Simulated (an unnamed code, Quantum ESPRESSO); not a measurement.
## Code comparison for NbN (Fm-3m, 2 atoms in the cell)

Self-consistent single point.

```xyz
2
Lattice="0.0000 2.1950 2.1950 2.1950 0.0000 2.1950 2.1950 2.1950 0.0000" Properties=species:S:1:pos:R:3 pbc="T T T"
Nb     0.0000     0.0000     0.0000
N      2.1950     2.1950     2.1950
```

Shared settings, as the unnamed code writes them: kpoints.mp_grid.grid = 17 17 17; magnetization.spin_orbit = true; scf.occupations.method = gaussian; scf.occupations.width = 0.136 eV. Potentials and cutoffs stand in the table.

| code | model | pressure (GPa) | cutoff |
|---|---|---|---|
| Quantum ESPRESSO | PBE, spin-orbit coupling, PseudoDojo fully relativistic norm-conserving (PBE) pseudopotentials | 7.45 | 85 Ry |
| unnamed code | PBE with spin-orbit coupling, default PAW files | 6.46 | default |

The spread over the programs that give each value: pressure within 0.99 GPa.

The unnamed code's pressure is given at a fixed set of plane waves, as the other plane-wave codes print theirs; with its correction for the finite basis it is 6.89 GPa (the shift of 0.43 GPa shows how far the cutoff is from converged).

The starting cell has typed, rounded lattice constants, without a prior relaxation at this level.

Left out of this page: ABINIT (with a known weakness of the program); Elk, FLEUR and SIESTA (not drawn, or without a comparable value).

Keys are those of the unnamed code.
